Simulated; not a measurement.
Start of a relaxation of (CdSe)4/(CdTe)14 zinc blende (110) superlattice on CdSe (CdSe held in this type, which need not be the stable form):

```yaml
crystal:
  lattice:
    - [4.38166, 0.00000, 0.00000]
    - [0.00000, 6.19481, 0.00000]
    - [0.00000, 0.00000, 42.87748]
  atoms:
    - { symbol: Cd, position: [0.00000, 0.00000, 0.00000] }
    - { symbol: Se, position: [0.50000, 0.25000, 0.00000] }
    - { symbol: Cd, position: [0.50000, 0.50000, 0.05110] }
    - { symbol: Se, position: [0.00000, 0.75000, 0.05110] }
    - { symbol: Cd, position: [0.00000, 0.00000, 0.10219] }
    - { symbol: Se, position: [0.50000, 0.25000, 0.10219] }
    - { symbol: Cd, position: [0.50000, 0.50000, 0.15329] }
    - { symbol: Se, position: [0.00000, 0.75000, 0.15329] }
    - { symbol: Cd, position: [0.00000, 0.00000, 0.20725] }
    - { symbol: Te, position: [0.50000, 0.25000, 0.20725] }
    - { symbol: Cd, position: [0.50000, 0.50000, 0.26408] }
    - { symbol: Te, position: [0.00000, 0.75000, 0.26408] }
    - { symbol: Cd, position: [0.00000, 0.00000, 0.32091] }
    - { symbol: Te, position: [0.50000, 0.25000, 0.32091] }
    - { symbol: Cd, position: [0.50000, 0.50000, 0.37774] }
    - { symbol: Te, position: [0.00000, 0.75000, 0.37774] }
    - { symbol: Cd, position: [0.00000, 0.00000, 0.43457] }
    - { symbol: Te, position: [0.50000, 0.25000, 0.43457] }
    - { symbol: Cd, position: [0.50000, 0.50000, 0.49140] }
    - { symbol: Te, position: [0.00000, 0.75000, 0.49140] }
    - { symbol: Cd, position: [0.00000, 0.00000, 0.54823] }
    - { symbol: Te, position: [0.50000, 0.25000, 0.54823] }
    - { symbol: Cd, position: [0.50000, 0.50000, 0.60506] }
    - { symbol: Te, position: [0.00000, 0.75000, 0.60506] }
    - { symbol: Cd, position: [0.00000, 0.00000, 0.66189] }
    - { symbol: Te, position: [0.50000, 0.25000, 0.66189] }
    - { symbol: Cd, position: [0.50000, 0.50000, 0.71872] }
    - { symbol: Te, position: [0.00000, 0.75000, 0.71872] }
    - { symbol: Cd, position: [0.00000, 0.00000, 0.77555] }
    - { symbol: Te, position: [0.50000, 0.25000, 0.77555] }
    - { symbol: Cd, position: [0.50000, 0.50000, 0.83238] }
    - { symbol: Te, position: [0.00000, 0.75000, 0.83238] }
    - { symbol: Cd, position: [0.00000, 0.00000, 0.88921] }
    - { symbol: Te, position: [0.50000, 0.25000, 0.88921] }
    - { symbol: Cd, position: [0.50000, 0.50000, 0.94604] }
    - { symbol: Te, position: [0.00000, 0.75000, 0.94604] }
```

The numbers are results of PBE (plane waves to 420 eV, PAW), not measurements. No spin–orbit coupling. Its k-point mesh 6×4×1, Fermi–Dirac width 0.01 eV.

Held fixed: cell quantities a, b, angles; free forces relaxed under 0.02 eV/Å.

### Question
What does it relax into, and how much energy is released?

### Answer
The energy falls by 1.075 eV, and the end has space group Pmn2_1, which the start had and the run cannot lower.

```yaml
crystal:
  lattice:
    - [4.38166, 0.00000, 0.00000]
    - [0.00000, 6.19481, 0.00000]
    - [0.00000, 0.00000, 43.62410]
  atoms:
    - { symbol: Cd, position: [0.00000, 0.01110, 0.00198] }
    - { symbol: Se, position: [0.50000, 0.25827, 0.00121] }
    - { symbol: Cd, position: [0.50000, 0.51128, 0.05114] }
    - { symbol: Se, position: [0.00000, 0.76012, 0.05191] }
    - { symbol: Cd, position: [0.00000, 0.01128, 0.10215] }
    - { symbol: Se, position: [0.50000, 0.26012, 0.10138] }
    - { symbol: Cd, position: [0.50000, 0.51110, 0.15131] }
    - { symbol: Se, position: [0.00000, 0.75827, 0.15207] }
    - { symbol: Cd, position: [0.00000, 0.97972, 0.20468] }
    - { symbol: Te, position: [0.50000, 0.26161, 0.20593] }
    - { symbol: Cd, position: [0.50000, 0.48164, 0.26298] }
    - { symbol: Te, position: [0.00000, 0.76242, 0.26230] }
    - { symbol: Cd, position: [0.00000, 0.98141, 0.31948] }
    - { symbol: Te, position: [0.50000, 0.26150, 0.31994] }
    - { symbol: Cd, position: [0.50000, 0.48269, 0.37695] }
    - { symbol: Te, position: [0.00000, 0.76243, 0.37675] }
    - { symbol: Cd, position: [0.00000, 0.98247, 0.43386] }
    - { symbol: Te, position: [0.50000, 0.26235, 0.43399] }
    - { symbol: Cd, position: [0.50000, 0.48285, 0.49105] }
    - { symbol: Te, position: [0.00000, 0.76263, 0.49100] }
    - { symbol: Cd, position: [0.00000, 0.98285, 0.54808] }
    - { symbol: Te, position: [0.50000, 0.26265, 0.54812] }
    - { symbol: Cd, position: [0.50000, 0.48285, 0.60520] }
    - { symbol: Te, position: [0.00000, 0.76265, 0.60517] }
    - { symbol: Cd, position: [0.00000, 0.98285, 0.66224] }
    - { symbol: Te, position: [0.50000, 0.26263, 0.66229] }
    - { symbol: Cd, position: [0.50000, 0.48247, 0.71942] }
    - { symbol: Te, position: [0.00000, 0.76235, 0.71930] }
    - { symbol: Cd, position: [0.00000, 0.98269, 0.77634] }
    - { symbol: Te, position: [0.50000, 0.26243, 0.77654] }
    - { symbol: Cd, position: [0.50000, 0.48141, 0.83381] }
    - { symbol: Te, position: [0.00000, 0.76150, 0.83334] }
    - { symbol: Cd, position: [0.00000, 0.98164, 0.89031] }
    - { symbol: Te, position: [0.50000, 0.26242, 0.89099] }
    - { symbol: Cd, position: [0.50000, 0.47972, 0.94861] }
    - { symbol: Te, position: [0.00000, 0.76161, 0.94735] }
```
